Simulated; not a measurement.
## Sb_As in zinc-blende GaAs

Level of theory: PBE, PAW (plane waves to 420 eV). Cell and caveats: 64-site cell; 2×2×2 shifted k-points; start: the As site; no spin–orbit coupling; the functional makes the host's gap far too small; not converged in cell size.

Neighbours after relaxation, in Å: of the Sb atom: Ga 2.62, Ga 2.62, Ga 2.62, Ga 2.62.

Formation energies E_f are those of the neutral cell. Chemical conditions: Ga-rich (Δμ(As) = -0.70 eV, Δμ(Sb) = -0.32 eV, bounded by zinc-blende GaSb; only phases computed here count, gases as isolated molecules at 0 K). Reference phases: As: rhombohedral As, Sb: rhombohedral Sb.

```json
[
 {"charge": "0", "moment (μB)": "not spin-polarised", "largest move off a lattice site (Å)": "0.13", "E_f, Ga-rich (eV)": "0.21"}
]
```
